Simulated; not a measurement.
**A computed series for CsPbBr3: response to strain**

Base system: CsPbBr$_{3}$ in the cubic perovskite structure (space group Pm-3m, No. 221; a = 5.770 Å). Axes: x, y, z lie along the cube axes.

Strains are applied to the cell and any free atomic positions relax.

Method: plane-wave PAW DFT at the LDA level (unnamed code 420 eV), spin-orbit coupling left out.

Notes on the quantities. energy relative to the base: free energy F; pressure: mean of the normal stresses, compression positive.

```tsv
change	band gap	shortest interatomic distance	energy relative to the base	pressure
base	1.17 eV	2.885 Å	0 meV/atom	0.00 GPa
uniaxial strain ε_zz = −3.00 %	0.92 eV	2.799 Å	+7.6 meV/atom	0.90 GPa
uniaxial strain ε_zz = −2.40 %	0.97 eV	2.816 Å	+4.7 meV/atom	0.69 GPa
uniaxial strain ε_zz = −1.80 %	?	?	?	?
uniaxial strain ε_zz = −1.20 %	1.07 eV	2.850 Å	+1.1 meV/atom	0.33 GPa
uniaxial strain ε_zz = −0.60 %	1.12 eV	2.868 Å	+0.3 meV/atom	0.16 GPa
```

Problem. Fill in the withheld entries from the trend.

Solution. 
- uniaxial strain ε_zz = −1.80 %, band gap: 1.03 eV
- uniaxial strain ε_zz = −1.80 %, shortest interatomic distance: 2.833 Å
- uniaxial strain ε_zz = −1.80 %, energy relative to the base: +2.6 meV/atom
- uniaxial strain ε_zz = −1.80 %, pressure: 0.50 GPa

Spin-orbit coupling, missing from the scalar runs, can matter with Pb. No phonon test of stability was made. Many cubic perovskites are stable only at high temperature; tilts and polar distortions were not tested. This is not the structure that CsPbBr3 has at room temperature and ambient pressure.
